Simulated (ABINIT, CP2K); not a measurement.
An ABINIT input for a self-consistent single point of a sheet of CdI2 (3 atoms in the cell) (DFT, PBE, plane waves, PAW (JTH v2.0 PBE PAW)):

```
# CdI2, JTH v2.0 PBE PAW
pp_dirpath "./"
pseudos "Cd.GGA_PBE-JTH.xml, I.GGA_PBE-JTH.xml"
acell 4.2400000000 4.2400002494 17.4473560000 Angstrom
rprim
         1.0000000000    0.0000000000    0.0000000000
        -0.4999999706    0.8660254208    0.0000000000
         0.0000000000    0.0000000000    1.0000000000
natom 3
ntypat 2
znucl 48 53
typat 1 2 2
xcart
         0.0240174800   -0.0394110179    8.7682908893
        -0.0014861200    2.4497364363   10.3330744595
         2.0974686400    1.2616225816    7.0696686512
      Angstrom
ecut 20
pawecutdg 40
pawxcdev 0
ixc 11
occopt 3
tsmear 0.00367493
nband 18
kptopt 1
ngkpt 6 6 1
nshiftk 1
shiftk 0 0 0
nstep 50
toldfe 1.0e-09
diemac 20
prtwf 0
prtden 0
enunit 2
```

### Question
Translate this input to CP2K.

### Answer
One input that does it (others would too):

```
&GLOBAL
  PROJECT bulk
  RUN_TYPE ENERGY_FORCE
  PRINT_LEVEL LOW
&END GLOBAL
&FORCE_EVAL
  METHOD Quickstep
  STRESS_TENSOR ANALYTICAL
  &DFT
    BASIS_SET_FILE_NAME BASIS_MOLOPT
    POTENTIAL_FILE_NAME GTH_POTENTIALS
    &QS
      METHOD GPW
      EPS_DEFAULT 1E-11
    &END QS
    &MGRID
      CUTOFF 500
      REL_CUTOFF 50
      NGRIDS 5
    &END MGRID
    &SCF
      SCF_GUESS ATOMIC
      EPS_SCF 1E-7
      MAX_SCF 100
      ADDED_MOS 5
      &DIAGONALIZATION
        ALGORITHM STANDARD
      &END DIAGONALIZATION
      &MIXING
        METHOD BROYDEN_MIXING
        ALPHA 0.3
        NBUFFER 12
        BETA 1
      &END MIXING
      &SMEAR ON
        METHOD FERMI_DIRAC
        ELECTRONIC_TEMPERATURE [K] 1160.45
      &END SMEAR
    &END SCF
    &KPOINTS
      SCHEME MONKHORST-PACK 6 6 1
      GAMMA_CENTERED T
    &END KPOINTS
    &XC
      &XC_FUNCTIONAL PBE
      &END XC_FUNCTIONAL
    &END XC
    &PRINT
      &MO
        EIGENVALUES T
        OCCUPATION_NUMBERS T
        NDIGITS 8
        FILENAME mo
        &EACH
          QS_SCF 0
        &END EACH
        ADD_LAST NUMERIC
      &END MO
      &MULLIKEN OFF
      &END MULLIKEN
    &END PRINT
  &END DFT
  &SUBSYS
    &CELL
      A 4.24000000 0.00000000 0.00000000
      B -2.12000000 3.67194800 0.00000000
      C 0.00000000 0.00000000 17.44735600
      PERIODIC XYZ
    &END CELL
    &COORD
      SCALED
      Cd       0.00029800    -0.01073300     0.50255700
      I        0.33322400     0.66714900     0.59224300
      I        0.66647800     0.34358400     0.40520000
    &END COORD
    &KIND Cd
      BASIS_SET DZVP-MOLOPT-SR-GTH-q12
      POTENTIAL GTH-PBE-q12
    &END KIND
    &KIND I
      BASIS_SET DZVP-MOLOPT-SR-GTH-q7
      POTENTIAL GTH-PBE-q7
    &END KIND
  &END SUBSYS
  &PRINT
    &FORCES ON
    &END FORCES
    &STRESS_TENSOR ON
    &END STRESS_TENSOR
  &END PRINT
&END FORCE_EVAL
```

Basis, cutoffs, solver keys and any potentials are the target program's own. This input uses DFT PBE, GPW, DZVP-MOLOPT-SR-GTH basis, GTH-PBE potentials (GTH_POTENTIALS).

The starting cell was generated: these elements placed on a structure prototype, without a prior relaxation; it need not be a known phase or ordering of this composition. Its atoms were displaced at random.
